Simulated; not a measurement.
The slab is C(111) 1x1 surface, 12 top atoms, 3 bilayers, bottom bilayer H-capped and fixed, every top atom capped by H; cell 7.5 x 8.7 Å; about 5 Å thick over the host's atoms, 36 atoms held. These are PBE-D3(BJ) (plane waves to 420 eV, PAW) values and carry that method's errors. k mesh 2 x 1 x 1. Some slab states were started with spin and the others were run without it. A thicker slab, a larger cell or a denser mesh can move such energies by a tenth of an eV or more. All energies are electronic energies at 0 K, without vibrations. Each state was relaxed from one prepared geometry.

One GeH3 a cell is brought to C(111):H. Relaxed result near the molecule:

| atom | x (Å) | y (Å) | z (Å) |
|---|---|---|---|
| H(15) | 1.259 | 2.182 | 7.817 |
| H(30) | 0.007 | 4.350 | 7.816 |
| H(31) | 1.257 | 6.526 | 7.819 |
| H(62) | 2.506 | 4.347 | 7.816 |
| H(79) | -1.256 | 2.175 | 7.819 |
| Ge(d0) | 1.268 | 3.726 | 10.271 |
| H(d1) | 2.505 | 3.154 | 11.006 |
| H(d2) | 0.011 | 2.898 | 10.632 |
| H(d3) | 1.052 | 5.204 | 10.676 |

Q: What is the adsorption energy against the free GeH3 and the slab before, and how much of it is dispersion?

A: -0.26 eV (negative: bound); the D3 term gives -0.25 eV of it, the free GeH3 being spin-polarised. Its closest contacts to the rest of the cell: Ge(d0)...H(62) 2.82 Å, Ge(d0)...H(30) 2.83 Å, Ge(d0)...H(15) 2.90 Å.
